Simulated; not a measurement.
Take ZrS2 in the CdI2 type structure (space group P-3m1, No. 164; a = 3.578 Å, c = 5.540 Å; layered, stacked along the Cartesian z axis) as the base. Axes: x lies along a and z along c of the hexagonal cell.

Calculations: PBEsol-D3(BJ)/PAW, scalar-relativistic without spin-orbit coupling.

It is then changed as follows: uniaxial strain ε_xx = −0.50 %, all other strain components held at zero, atoms relaxed at fixed cell.

Predict the stress tensor and what it implies for the stiffness.

Stress of the strained cell less that of the base (GPa, compression positive):
```
   0.73    0.00    0.00
   0.00    0.13   -0.03
   0.00   -0.03    0.05
```

Then −Δσ_ii/ε with ε = -0.0050 gives relaxed-ion elastic constants: C11 ≈ 146 GPa.

Whether these cells are dynamically stable was not tested.
